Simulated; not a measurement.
Pressure series in ScCuO2

Consider ScCuO₂ (space group P6_3/mmc, No. 194).

```
ScCuO2
1.0
    3.20284     0.00000     0.00000
   -1.60142     2.77374     0.00000
    0.00000     0.00000    11.28445
Sc Cu O
2 2 4
Direct
  0.00000   0.00000   0.00000
  0.00000   0.00000   0.50000
  0.66667   0.33333   0.75000
  0.33333   0.66667   0.25000
  0.33333   0.66667   0.41053
  0.66667   0.33333   0.58947
  0.66667   0.33333   0.91053
  0.33333   0.66667   0.08947
```

Cell and atoms are relaxed at each pressure.

Levels (PAW): PBEsol (420 eV, no SOC); HSE06 (420 eV, no spin-orbit coupling).

Band gaps by level, all at the geometries relaxed with PBEsol:

```
case               PBEsol    HSE06
----------------  -------  -------
base              2.33 eV  3.68 eV
pressure −2 GPa   2.34 eV  3.69 eV
pressure −1 GPa   2.33 eV  3.69 eV
pressure 0.7 GPa  2.33 eV  3.68 eV
pressure 1.5 GPa  2.32 eV  3.67 eV
pressure 3 GPa    2.31 eV  3.66 eV
pressure 5 GPa    2.30 eV  3.65 eV
pressure 7.5 GPa  2.29 eV  3.63 eV
```

Single points use the geometry relaxed with PBEsol. HSE06 gaps are upper bounds (no full band path). Load acts through the strain it causes; cell and atoms are relaxed under it. Stability against distortions was not tested. Competing high-pressure phases were not computed. No Hubbard U is applied. The final runs are not spin-polarised.
